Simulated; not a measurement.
Input and output of a relaxation of cell and atoms for Ag2O2Ni (R-3m, 5 atoms in the cell).

Method of the run: LDA (PW92)+U, default PAW files made with PBE (plane waves).

```
Ni(AgO)2
1.0
    1.45745     0.84146     8.03067
   -1.45745     0.84146     8.03067
    0.00000    -1.68292     8.03067
Ag O Ni
2 2 1
Direct
  0.21370   0.21370   0.21370
  0.78630   0.78630   0.78630
  0.37620   0.37620   0.37620
  0.62380   0.62380   0.62380
  0.00000   0.00000   0.00000
```
Moments meant for the start (each program seeds them in its own way; μB, in the order of the atoms Ag Ag O O Ni): 0.0 0.0 0.0 0.0 2.0.

Reference input (self-consistent single point, DFT, r2SCAN+U, plane waves, default PAW files made with PBE): basis.ecutwfc = 36.7 Ry; kpoints.mp_grid.grid = 7 7 7; hamiltonian.xc = r2scan; hamiltonian.pseudopotentials = {kind: paw} (the program's default PAW files); hamiltonian.hubbard.sites = [{species: Ni, l: d, u_eff: 6.2}] eV; magnetization.spin_polarized = true; scf.occupations.method = fermi_dirac; scf.occupations.width = 0.0073 Ry. This run's input differs from it in these lines:

Input:
```diff
@@ -12,3 +12,3 @@
 basis:
-  ecutwfc: 36.7 Ry
+  ecutwfc: 30.9 Ry
 kpoints:
@@ -16,3 +16,3 @@
 hamiltonian:
-  xc: r2scan
+  xc: lda
   pseudopotentials: { kind: paw }
@@ -23,2 +23,4 @@
   occupations: { method: fermi_dirac, width: 0.0073 Ry }
+relax:
+  cell: {}
 output:
```

Output (repeated stretches shortened):

```
   [... SCF lines of the steps left out ...]
relax step   1: F+E_penalty+E_count = -21794.78536757 eV  Δ(F+E_penalty+E_count) = +0.000e0 eV  max|allowed force component| = 5.655e-1 eV/Å  Δτ_max = 0.0000 Å  P = -6.400 GPa  Ω = 59.092 Å³  (25 SCF iters, dr2 threshold 1.00e-7 eV, accepted)
relax step   2: F+E_penalty+E_count = -21794.91115151 eV  Δ(F+E_penalty+E_count) = -1.258e-1 eV  max|allowed force component| = 3.859e-1 eV/Å  Δτ_max = 0.0607 Å  P = +3.085 GPa  Ω = 55.549 Å³  energy of the carried Pulay correction = +1.366e-2 eV  [...]
   [... lines left out ...]
relax step   8: F+E_penalty+E_count = -21794.93406947 eV  Δ(F+E_penalty+E_count) = -3.005e-4 eV  max|allowed force component| = 1.699e-4 eV/Å  Δτ_max = 0.0017 Å  P = +0.007 GPa  Ω = 56.334 Å³  energy of the carried Pulay correction = +1.635e-4 eV  [...]
relax step   9: F+E_penalty+E_count = -21794.93386725 eV  Δ(F+E_penalty+E_count) = +2.022e-4 eV  max|allowed force component| = 3.802e-4 eV/Å  Δτ_max = 0.0000 Å  P = +0.007 GPa  Ω = 56.334 Å³  stress off target by 1.39e-2 GPa  SCF on the basis [...]
basis re-selected at this cell: Δ(F+E_penalty+E_count) = +2.022e-4 eV, ΔP = -0.000 GPa vs the last step
the relaxation is at rest under the 12 symmetry operations that the run kept from its start: a minimum is not shown …
Magnetization: 1.4250 μB (34.7125 up, 33.2875 down)
Absolute magnetization: 1.7452 μB (∫|ρ↑−ρ↓|, with the PAW one-centre terms)
Spin contamination: 0.2621 ħ² per cell (⟨S²⟩ above its minimum at these occupations)
   [... lines left out ...]
Free energy (F): -21794.933867 eV
Fermi energy:    15.199446 eV
  cell:  # Å, volume = 56.3339 Å³
Crystal: 5 atoms, lattice volume = 56.334 Å³
preconditioner: auto → Kerker (q_TF=auto, 2.815 Å⁻¹)
spin=Collinear: Kerker preconditioning applied to the charge; magnetization (m = ρ↑ − ρ↓) channel mixes plain (no charge-response kernel on spin).
spin-set hold released at iteration 10 (site moments contracting)
Absolute magnetization: 1.7452 μB (∫|ρ↑−ρ↓|, with the PAW one-centre terms)
Free energy (F): -21794.933867 eV
Fermi energy:    15.199446 eV
   [... lines left out ...]
    - { symbol: Ag, position: [0.7858196853084245, 0.7858196853084245, 0.7858196853084245] }
    - { symbol: O, position: [0.3805308986246182, 0.3805308986246182, 0.3805308986246182] }
    - { symbol: O, position: [0.6194691013753817, 0.6194691013753817, 0.6194691013753817] }
    - { symbol: Ni, position: [-5.5580243379243225e-34, 2.3706049084430447e-34, 1.8964548307801485e-35] }
```

The run converged.  The full log also holds: “iter 24 did not close the SCF: its close was put off for a magnetic moment that had not settled (scf_convergence_deferred on its scf_iter line)”.

Summary of the result:
* **Free energy E − TS (on the zero of these files)**: -21794.9339 eV
* **Fermi level (on the code's own zero)**: 15.20 eV
* **Pressure**: 0.01 GPa
* **Size of the cell's spin moment**: 1.43 μB
* **Hubbard energy**: 1.419 eV
* **Final cell**: a = 7.7898 Å, b = 7.7898 Å, c = 7.7898 Å, α = 21.64°, β = 21.64°, γ = 21.64°
* **Final volume per atom**: 11.27 Å³

The starting cell comes from a database of published, mostly measured structures (it also holds non-ambient and calculated ones), without a prior relaxation at this level. With one magnetic atom in the cell only a parallel order is possible. With U or open f shells several self-consistent states can exist. The relaxation keeps the symmetry of its start, so its end need not be a minimum. The program's pressure includes its estimate of the finite-basis (Pulay) stress. Without the estimate this run gives -0.60 GPa.

These are the values that this program gave, and no reference: magnets with a U can end in a higher state.

Cost on one core of a shared machine: roughly 2 min.
